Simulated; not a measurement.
Cell and atoms of amorphous In9Ga9Zn9O38Ti: The frame is taken from the quench, at a set temperature of 300 K (mean kinetic temperature of the stretch 295 K), run with the CHGNet potential and a short-range wall. O atoms were pushed apart under 1.9 Å during the dynamics, to hinder bonds among them. The volume is set by the preparation, not predicted. It is a model cell: composition and starting density were chosen by hand, and all elements were melted together. The stretch lasted under a few ps.

```
CELL_PARAMETERS angstrom
      9.41138     0.00000     0.00000
      0.00000     9.41138     0.00000
      0.00000     0.00000     9.41138
ATOMIC_POSITIONS crystal
  In 0.26929 0.54369 0.28357
  In 0.04774 0.73823 0.54521
  In 0.78787 0.89021 0.01338
  In 0.68240 0.09487 0.27592
  In 0.32818 0.18771 0.83751
  In 0.66292 0.53610 0.82303
  In 0.04237 0.17145 0.08110
  In 0.11990 0.91011 0.82295
  In 0.28884 0.54767 0.92956
  Ga 0.80539 0.95689 0.64418
  Ga 0.37935 0.97402 0.09846
  Ga 0.47816 0.32248 0.10335
  Ga 0.57000 0.67877 0.14857
  Ga 0.48274 0.06426 0.56948
  Ga 0.77410 0.26311 0.55819
  Ga 0.98474 0.38618 0.36589
  Ga 0.99260 0.33501 0.78300
  Ga 0.21540 0.35265 0.56571
  Zn 0.44384 0.81857 0.39181
  Zn 0.26372 0.12899 0.35705
  Zn 0.76943 0.39243 0.13919
  Zn 0.96258 0.58847 0.04306
  Zn 0.34513 0.67352 0.61275
  Zn 0.11398 0.84374 0.20032
  Zn 0.56298 0.46982 0.44359
  Zn 0.51812 0.83524 0.80907
  Zn 0.69173 0.16671 0.87789
  O  0.40780 0.80024 0.17282
  O  0.22827 0.75277 0.40138
  O  0.46951 0.86507 0.61123
  O  0.95570 0.83590 0.31985
  O  0.51287 0.16615 0.74179
  O  0.85849 0.23931 0.38135
  O  0.84728 0.20498 0.72707
  O  0.99342 0.83619 0.00622
  O  0.81396 0.10993 0.06098
  O  0.80167 0.77168 0.54227
  O  0.78010 0.60801 0.15844
  O  0.33227 0.96168 0.90470
  O  0.68226 0.43245 0.60376
  O  0.45445 0.03944 0.36754
  O  0.70098 0.06977 0.51596
  O  0.98023 0.38225 0.15199
  O  0.16024 0.62517 0.10008
  O  0.44974 0.59453 0.78439
  O  0.17092 0.69783 0.74666
  O  0.95704 0.57203 0.40737
  O  0.35309 0.49234 0.49832
  O  0.71482 0.96462 0.81447
  O  0.08936 0.14903 0.87192
  O  0.64136 0.36469 0.96828
  O  0.61621 0.73465 0.96672
  O  0.71166 0.87434 0.22695
  O  0.19427 0.39297 0.77505
  O  0.00707 0.94247 0.64095
  O  0.59932 0.32633 0.27790
  O  0.29995 0.16482 0.56068
  O  0.89786 0.50830 0.85508
  O  0.50523 0.11884 0.10230
  O  0.19158 0.03546 0.18601
  O  0.02141 0.34316 0.57334
  O  0.29292 0.30588 0.02820
  O  0.18861 0.34020 0.34521
  O  0.43349 0.52076 0.11408
  O  0.57738 0.65055 0.35570
  Ti 0.80908 0.72522 0.34884
```

Method: PBE, scalar-relativistic without spin-orbit coupling (plane waves to 420 eV, PAW). Sampling: the zone centre alone; Fermi-Dirac width 0.02 eV; no spin polarisation.

### Question
What static pressure (without the ions' kinetic part) does the frame have on this sampling and cutoff?

### Answer
0.81 GPa

### Question
Which atoms bear the largest forces, and how large is the r.m.s. force component?

### Answer
In5 (2.42 eV/Å along [-0.87, 0.42, 0.25]), O52 (1.80 eV/Å along [0.47, 0.21, -0.85]), Ga10 (1.68 eV/Å along [0.60, -0.36, -0.71]), In6 (1.54 eV/Å along [0.58, -0.70, -0.42]), O34 (1.52 eV/Å along [-0.27, -0.11, 0.96]), O35 (1.50 eV/Å along [0.90, -0.04, -0.42]), O49 (1.43 eV/Å along [-0.49, -0.86, 0.15]), O32 (1.40 eV/Å along [0.97, -0.08, -0.23]). The r.m.s. component is 0.57 eV/Å.
